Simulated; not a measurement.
Starting structure for the (112) surface of diamond, 1 pair of surface atoms bonded, one H, on a paired C at depth 0.0 Å (bottom of the slab: built like the top, H on every dangling bond, free).

```yaml
crystal:
  lattice:
    - [5.05093, 0.00000, 0.00000]
    - [0.00000, 6.18611, 0.00000]
    - [0.00000, 0.00000, 28.00000]
  atoms:
    - { symbol: C, position: [0.09351, 0.00000, 0.33188] }
    - { symbol: C, position: [0.40649, 0.00000, 0.33188] }
    - { symbol: C, position: [0.00000, 0.25000, 0.33188] }
    - { symbol: C, position: [0.50000, 0.25000, 0.33188] }
    - { symbol: C, position: [0.25000, 0.33333, 0.35791] }
    - { symbol: C, position: [0.75000, 0.33333, 0.35791] }
    - { symbol: C, position: [0.25000, 0.58333, 0.35791] }
    - { symbol: C, position: [0.75000, 0.58333, 0.35791] }
    - { symbol: C, position: [0.50000, 0.66667, 0.38395] }
    - { symbol: C, position: [0.00000, 0.66667, 0.38395] }
    - { symbol: C, position: [0.50000, 0.91667, 0.38395] }
    - { symbol: C, position: [0.00000, 0.91667, 0.38395] }
    - { symbol: C, position: [0.75000, 0.00000, 0.40999] }
    - { symbol: C, position: [0.25000, 0.00000, 0.40999] }
    - { symbol: C, position: [0.75000, 0.25000, 0.40999] }
    - { symbol: C, position: [0.25000, 0.25000, 0.40999] }
    - { symbol: C, position: [0.00000, 0.33333, 0.43603] }
    - { symbol: C, position: [0.50000, 0.33333, 0.43603] }
    - { symbol: C, position: [0.00000, 0.58333, 0.43603] }
    - { symbol: C, position: [0.50000, 0.58333, 0.43603] }
    - { symbol: C, position: [0.25000, 0.66667, 0.46206] }
    - { symbol: C, position: [0.75000, 0.66667, 0.46206] }
    - { symbol: C, position: [0.25000, 0.91667, 0.46206] }
    - { symbol: C, position: [0.75000, 0.91667, 0.46206] }
    - { symbol: C, position: [0.50000, 0.00000, 0.48810] }
    - { symbol: C, position: [0.00000, 0.00000, 0.48810] }
    - { symbol: C, position: [0.50000, 0.25000, 0.48810] }
    - { symbol: C, position: [0.00000, 0.25000, 0.48810] }
    - { symbol: C, position: [0.75000, 0.33333, 0.51414] }
    - { symbol: C, position: [0.25000, 0.33333, 0.51414] }
    - { symbol: C, position: [0.75000, 0.58333, 0.51414] }
    - { symbol: C, position: [0.25000, 0.58333, 0.51414] }
    - { symbol: C, position: [0.00000, 0.66667, 0.54017] }
    - { symbol: C, position: [0.50000, 0.66667, 0.54017] }
    - { symbol: C, position: [0.00000, 0.91667, 0.54017] }
    - { symbol: C, position: [0.50000, 0.91667, 0.54017] }
    - { symbol: C, position: [0.25000, 0.00000, 0.56621] }
    - { symbol: C, position: [0.75000, 0.00000, 0.56621] }
    - { symbol: C, position: [0.25000, 0.25000, 0.56621] }
    - { symbol: C, position: [0.75000, 0.25000, 0.56621] }
    - { symbol: C, position: [0.50000, 0.33333, 0.59225] }
    - { symbol: C, position: [0.00000, 0.33333, 0.59225] }
    - { symbol: C, position: [0.50000, 0.58333, 0.59225] }
    - { symbol: C, position: [0.00000, 0.58333, 0.59225] }
    - { symbol: C, position: [0.75000, 0.66667, 0.61828] }
    - { symbol: C, position: [0.25000, 0.66667, 0.61828] }
    - { symbol: C, position: [0.75000, 0.91667, 0.61828] }
    - { symbol: C, position: [0.25000, 0.91667, 0.61828] }
    - { symbol: C, position: [0.00000, 0.00000, 0.64432] }
    - { symbol: C, position: [0.50000, 0.00000, 0.64432] }
    - { symbol: C, position: [0.00000, 0.25000, 0.64432] }
    - { symbol: C, position: [0.50000, 0.25000, 0.64432] }
    - { symbol: C, position: [0.25000, 0.33333, 0.67036] }
    - { symbol: C, position: [0.75000, 0.33333, 0.67036] }
    - { symbol: C, position: [0.34351, 0.58333, 0.67036] }
    - { symbol: C, position: [0.65649, 0.58333, 0.67036] }
    - { symbol: H, position: [0.02910, 0.93422, 0.29607] }
    - { symbol: H, position: [0.47090, 0.93422, 0.29607] }
    - { symbol: H, position: [0.00000, 0.31089, 0.29383] }
    - { symbol: H, position: [0.50000, 0.31089, 0.29383] }
    - { symbol: H, position: [0.25000, 0.64422, 0.31986] }
    - { symbol: H, position: [0.75000, 0.64422, 0.31986] }
    - { symbol: H, position: [0.27910, 0.64911, 0.70617] }
```

Method: PBE (plane waves to 420 eV, PAW).

Slab: 63 atoms, 11.5 Å thick at the start with caps and adatoms (thin: gaps and levels are the slab's own); k 5x4x1, smearing 0.025 eV, dipole-corrected; 8 atoms held, the rest relaxed; no symmetry held; spin-polarised, no spin-orbit, no U. Held atoms (counted from 1): 25, 26, 27, 28, 29, 30, 31, 32.

Which atoms move most when this structure relaxes, how far, and what energy is gained?

the energy falls by 4.05 eV; 1 C–C bonds broke. The run ends with a moment of 1.0 μB a cell. In PBE it lies 0.83 eV a 1x1 cell over the lowest computed structure of the same composition (1 pair of surface atoms bonded, one H, on a one-bond C at depth 0.7 Å). Moves over a fifth of the largest (Å, atoms counted from 1):

```
atom     Δx     Δy     Δz
----  -----  -----  -----
C52   -0.04  -0.36   0.66
C56   -0.03  -0.28  -0.18
H57   -0.11  -0.12   0.22
H58    0.11  -0.12   0.22
H63   -0.03   0.04  -0.22
C41    0.00   0.07  -0.19
C55   -0.01  -0.18  -0.05
```

Path of the relaxation:

```csv
step,E − E_final (eV),largest force component (eV/Å)
1,4.048,4.285
3,0.886,1.571
5,0.341,0.204
8,0.323,0.171
10,0.205,1.281
12,0.044,0.392
14,0.002,0.101
16,0.000,0.020
```
